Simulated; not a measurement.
# CdS: thickness series

Take CdS in the wurtzite structure (space group P6_3mc, No. 186) as the base.

```
CdS
1.0
    4.19618     0.00000     0.00000
   -2.09809     3.63400     0.00000
    0.00000     0.00000     6.82953
Cd S
2 2
Direct
  0.33333   0.66667   0.99917
  0.66667   0.33333   0.49917
  0.33333   0.66667   0.37563
  0.66667   0.33333   0.87563
```

Cartesian axes are those of the cell as printed.

Free-standing slabs (4 atom(s) a layer) normal to the y axis with 15 Å of vacuum; in-plane cell held at bulk.

Levels (PAW): PBE (420 eV, no spin-orbit coupling); r2SCAN (500 eV, scalar-relativistic without spin-orbit coupling).

The base cell above is that of PBE; each level relaxes its own structures.

| case | shift of the gap caused by the change, PBE | shift of the gap caused by the change, r2SCAN |
|---|---|---|
| 1 layer | +0.86 eV | +0.76 eV |
| 2 layers | +0.50 eV | +0.39 eV |
| 3 layers | +0.34 eV | +0.24 eV |
| 4 layers | +0.25 eV | +0.16 eV |

PBE lies above r2SCAN in every row, by 0.09 eV to 0.11 eV. They put the cases in the same order.

Gaps are Kohn–Sham eigenvalue differences; semilocal functionals usually give less than the measured gap. No phonon test of stability was made.
